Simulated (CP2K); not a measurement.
Worked example: self-consistent single point of GaPt3 (P1, 16 atoms in the cell) in CP2K.

Computed with CP2K 2026.2 with LDA (Pade form), GPW, DZVP-MOLOPT-SR-GTH basis, GTH-PADE potentials (GTH_POTENTIALS).

```xyz
16
Lattice="6.6588 0.0000 0.0000 0.0000 6.6588 0.0000 0.0000 0.0000 5.7063" Properties=species:S:1:pos:R:3 pbc="T T T"
Ga     3.3243    -0.0116     4.3407
Ga     3.3544     0.0099     1.3614
Ga     0.0369     3.3607     4.2931
Ga     0.0162     3.2933     1.4036
Pt     4.9103     5.1057     0.0052
Pt     1.7333     1.5779     0.0307
Pt     1.5922     4.8825     0.0022
Pt     5.0522     1.7801    -0.0089
Pt     1.8542     5.1415     2.8565
Pt     4.8544     1.4740     2.8688
Pt     1.4741     1.8412     2.8744
Pt     5.1242     4.8174     2.8328
Pt    -0.0083    -0.0160     4.2775
Pt    -0.0223     0.0016     1.4231
Pt     3.3240     3.3478     1.4317
Pt     3.3328     3.3468     4.2447
```

Reference input (self-consistent single point, DFT LDA (Pade form), GPW, DZVP-MOLOPT-SR-GTH basis, GTH-PADE potentials (GTH_POTENTIALS)): CUTOFF = 600 Ry; REL_CUTOFF = 50 Ry; SMEAR/METHOD = GAUSSIAN; SIGMA = 0.1 eV; KPOINTS/SCHEME = MONKHORST-PACK 3 3 4; GAMMA_CENTERED = T; XC_FUNCTIONAL = PADE; Ga/BASIS_SET = DZVP-MOLOPT-SR-GTH; Ga/POTENTIAL = GTH-PADE-q13; Pt/BASIS_SET = DZVP-MOLOPT-SR-GTH; Pt/POTENTIAL = GTH-PADE-q18; METHOD = GPW. This run's input differs from it in these lines:

```diff
@@ -40,4 +40,3 @@
     &KPOINTS
-      SCHEME MONKHORST-PACK 3 3 4
-      GAMMA_CENTERED T
+      SCHEME MACDONALD 3 3 4 0.1666666667 0.1666666667 0
     &END KPOINTS
```

Output (repeated stretches shortened):

```
 SCF WAVEFUNCTION OPTIMIZATION

  Step     Update method      Time    Convergence         Total energy    Change
     1 NoMix/Diag. 0.30E+00      -     1.22544545     -1749.9259842760 -1.75E+03
     2 Broy./Diag. 0.30E+00      -     0.08535141     -1756.7831569647 -6.86E+00
     3 Broy./Diag. 0.30E+00      -     0.05099810     -1750.4839277188  6.30E+00
     4 Broy./Diag. 0.30E+00      -     0.02505562     -1746.3592314307  4.12E+00
     5 Broy./Diag. 0.30E+00      -     0.02409466     -1747.2568407563 -8.98E-01
     6 Broy./Diag. 0.30E+00      -     0.01067836     -1747.6444242283 -3.88E-01
   [... lines left out ...]
     8 Broy./Diag. 0.30E+00      -     0.00098169     -1747.6263417213  3.30E-02
     9 Broy./Diag. 0.30E+00      -     0.00060732     -1747.6111907889  1.52E-02
    10 Broy./Diag. 0.30E+00      -     0.00008880     -1747.6009553242  1.02E-02
    11 Broy./Diag. 0.30E+00      -     0.00004350     -1747.6011412452 -1.86E-04
    12 Broy./Diag. 0.30E+00      -     0.00001210     -1747.6012633109 -1.22E-04
    13 Broy./Diag. 0.30E+00      -     0.00000441     -1747.6014488056 -1.85E-04
    14 Broy./Diag. 0.30E+00      -     0.00000106     -1747.6014997393 -5.09E-05
    15 Broy./Diag. 0.30E+00      -     0.00000022     -1747.6015009253 -1.19E-06
  *** SCF run converged in    15 steps ***

  Overlap energy of the core charge distribution:               0.00000000264704
  Self energy of the core charge distribution:              -2582.74477275029267
  Core Hamiltonian energy:                                    609.91167344473934
  Hartree energy:                                             404.71018776018497
  Exchange-correlation energy:                               -179.47646321015975
  Smearing free energy correction:                             -0.00212617268948
  Fermi energy:                                                 0.46725384922129

  Total energy:                                             -1747.60150092526965
  Total energy (extrapolated to sigma->0):                  -1747.60043783892502

                     Mulliken Population Analysis

   [... lines left out ...]

 STRESS| Analytical stress tensor [bar]
 STRESS|                        x                   y                   z
 STRESS|      x       -4.04881966978E+05  -2.53377267499E+03   3.43035386149E+02
 STRESS|      y       -2.53377267499E+03  -4.02967711225E+05   5.72002036548E+02
 STRESS|      z        3.43035386149E+02   5.72002036548E+02  -3.68767292704E+05
 STRESS| 1/3 Trace                                            -3.92205656969E+05
```

The run converged in 15 iterations. Against the reference run the free energy drops by 1.5 meV/atom, the pressure goes from -39.09 to -39.22 GPa and the largest force goes from 0.578 to 0.618 eV/Å.

The starting cell comes from a database of computed structures (which also holds hypothetical and non-ambient phases and stackings), without a prior relaxation at this level. Its atoms were displaced at random from the sites of space group no. 127. Spin polarisation is off. Values carry the incompleteness of an atom-centred basis.

Cost on one core of a shared machine: roughly 4 min.
